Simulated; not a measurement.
**Rock-salt VN (cubic form, which distorts at low temperature): TO(Γ) frequency by level of theory**

No measured value is used here.

```tsv
level (code)	value (cm⁻¹)	cell (Å³/atom)
LDA	410	8.26
PBE	357	8.72
PBEsol	?	8.45
```

Problem. What belongs in the gaps?

Solution. 
- PBEsol, value (cm⁻¹): 391

The crystal itself was run without spin with LDA, PBE, PBEsol. LDA, PBE, PBEsol: symmetry holds this phase in the static calculation, where it need not be a minimum. Each level is taken at its own relaxed cell. Cutoffs differ between the levels. The program's density-functional and Hartree–Fock values are scalar-relativistic unless marked +SOC, with PAW data made under PBE.
